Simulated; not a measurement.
# How a calculation on LaTe (Fm-3m, 2 atoms in the cell) responds to its settings

```xyz
2
Lattice="0.0000 3.2145 3.2145 3.2145 0.0000 3.2145 3.2145 3.2145 0.0000" Properties=species:S:1:pos:R:3 pbc="T T T"
La     0.0000     0.0000     0.0000
Te     3.2145     3.2145     3.2145
```

Base run A: PBEsol, default PAW files made with PBE, self-consistent single point.

Its settings: basis.ecutwfc = 420 eV; kpoints.mp_grid.grid = 5 5 5; hamiltonian.xc = pbesol; hamiltonian.pseudopotentials = {kind: paw} (the program's default PAW files); scf.occupations.method = cold; scf.occupations.width = 0.272 eV.

The starting cell comes from a database of published, mostly measured structures (it also holds non-ambient and calculated ones), without a prior relaxation at this level. The program's pressure includes its estimate of the finite-basis (Pulay) stress.

ΔF is the free energy per atom less that of run A. All runs keep the 5 5 5 mesh, which is too coarse for this metal at the narrowest widths, so the changes mix the effect of smearing with that of the k-point sampling.

Run A gave: pressure (GPa) -1.12; TS (meV/atom) 5.6.

Runs:
- B: scf.occupations.width = 0.002 eV
- C: scf.occupations.width = 0.01 eV
- D: scf.occupations.width = 0.025 eV
- E: scf.occupations.width = 0.05 eV
- F: scf.occupations.width = 0.1 eV
- G: scf.occupations.width = 0.15 eV
- H: scf.occupations.width = 0.2 eV
- I: scf.occupations.width = 0.3 eV
- J: scf.occupations.width = 0.5 eV
- K: scf.occupations.width = 0.8 eV

### Question
What does run B change against A?

### Answer
The free energy goes up by 10.2 meV/atom and the pressure moves little (-1.12 to -1.10 GPa).

### Question
What does run H change against A?

### Answer
The free energy goes up by 2.2 meV/atom and the pressure moves little (-1.12 to -1.09 GPa).

### Question
What does run C change against A?

### Answer
The free energy goes up by 10.0 meV/atom and the pressure hardly changes (-1.12 to -1.10 GPa).

```tsv
run	ΔF (meV/atom)	pressure (GPa)	TS (meV/atom)
A	0.00	-1.12	5.6
B	10.2	-1.10	0.1
C	10.0	-1.10	0.3
D	9.5	-1.10	0.7
E	8.7	-1.10	1.8
F	6.7	-1.09	4.4
G	4.4	-1.08	6.8
H	2.2	-1.09	8.1
I	-0.49	-1.14	4.4
J	-3.5	-1.08	14.3
K	-23.6	-0.68	85.8
```

Keys are those of the program.
